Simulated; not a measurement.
MgSe: response to strain

Base system: MgSe in the rock salt structure (space group Fm-3m, No. 225; a = 5.508 Å). Axes: x, y, z lie along the cube axes.

Strains are applied to the cell and any free atomic positions relax; under biaxial strain the out-of-plane vector relaxes too; under stress the whole cell relaxes.

Level of theory: PBE, PAW, 420 eV (scalar-relativistic without spin-orbit coupling), earlier PAW set.

| case | band gap | gap character | smallest direct gap | shortest interatomic distance |
|---|---|---|---|---|
| base | 1.77 eV | indirect, Γ → X | 2.40 eV | 2.754 Å |
| biaxial strain +0.69 %, plane normal [110], relaxed out of plane | … | indirect, Γ → T | 2.29 eV | 2.758 Å |
| isotropic strain +2.22 % | 1.66 eV | indirect, Γ → X | … | 2.815 Å |
| uniaxial strain ε_yy = +5.98 % | … | indirect, Γ → X | 1.89 eV | 2.754 Å |
| uniaxial stress, 5 GPa compression along z | 1.60 eV | indirect, Γ → M | 2.45 eV | 2.643 Å |

Question: What belongs in the blanks?

Answer: 
- biaxial strain +0.69 %, plane normal [110], relaxed out of plane, band gap: 1.71 eV
- isotropic strain +2.22 %, smallest direct gap: 2.00 eV
- uniaxial strain ε_yy = +5.98 %, band gap: 1.46 eV

A biaxial case was relaxed in a doubled cell and then solved in the primitive one. Stability under load was not tested beyond the relaxation. Labels are those of the standard path for the cell's own space group.
